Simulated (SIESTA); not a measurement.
# Convergence study of the cutoff of the real-space grid for BN (P3m1, 4 atoms in the cell)

```yaml
crystal:
  lattice:
    - [1.24574, -2.15768, 0.00000]
    - [1.24574, 2.15768, 0.00000]
    - [0.00000, 0.00000, 6.62670]
  atoms:
    - { symbol: B, position: [0.33333, 0.66667, 0.25755] }
    - { symbol: B, position: [0.66667, 0.33333, 0.75000] }
    - { symbol: N, position: [0.66667, 0.33333, 0.25000] }
    - { symbol: N, position: [0.33333, 0.66667, 0.75000] }
```

Computed with GGA PBE, numerical atomic orbitals DZP, PseudoDojo PBE standard norm-conserving potentials (rewritten from UPF to PSML) (SIESTA).

Base settings: XC.functional = GGA; XC.authors = PBE; potentials = PseudoDojo PBE standard; PAO.BasisSize = DZP; PAO.EnergyShift = 0.01 Ry; MeshCutoff = 300 Ry; kgrid.MonkhorstPack = 4 4 2; OccupationFunction = FD; ElectronicTemperature = 116.05 K; MaxSCFIterations = 150.

The second cell is the first with its lattice scaled by 0.98.

The mesh stays at the base's, so the ladder's end is converged at best in this setting alone.

Only quantities that move along the ladder and can be compared are tabulated.

The starting cell has typed, rounded lattice constants, without a prior relaxation at this level. Its lattice was rescaled by up to half a per cent. One atom was moved a little off its site on purpose. Values carry the incompleteness of an atom-centred basis. In the base run, with a pressure of about 10 GPa the cell is away from its equilibrium volume at this level. A gap is left out here, as mesh or smearing make it unsure.

| MeshCutoff | energy of the compressed cell less the first (meV/atom) | pressure (GPa) |
|---|---|---|
| 120 Ry (145 Ry used) | 59.21 | 9.39 |
| 150 Ry (152 Ry used) | 59.33 | 9.42 |
| 180 Ry (184 Ry used) | 59.21 | 9.50 |
| 240 Ry (258 Ry used) | 59.56 | 9.57 |
| 300 Ry (326 Ry used) | 59.49 | 9.57 |
| 330 Ry (342 Ry used) | 59.50 | 9.58 |
| 360 Ry (403 Ry used) | 59.48 | 9.56 |
| 405 Ry (510 Ry used) | 59.48 | 9.56 |
| 525 Ry (534 Ry used) | 59.49 | 9.57 |
| 720 Ry (734 Ry used) | 59.45 | 9.57 |

Coarsest MeshCutoff that holds the pressure within 0.1 GPa of the last step, with all finer ones: 180 Ry (184 Ry used); the step before is off by 0.15 GPa.

Coarsest MeshCutoff that holds the energy of the compressed cell less the first within 0.2 meV/atom of the last step, with all finer ones: 240 Ry (258 Ry used); the step before is off by 0.24 meV/atom.

Left out of this page: 3 runs of the series outside the window shown, repeating another row's setting, or not comparable.
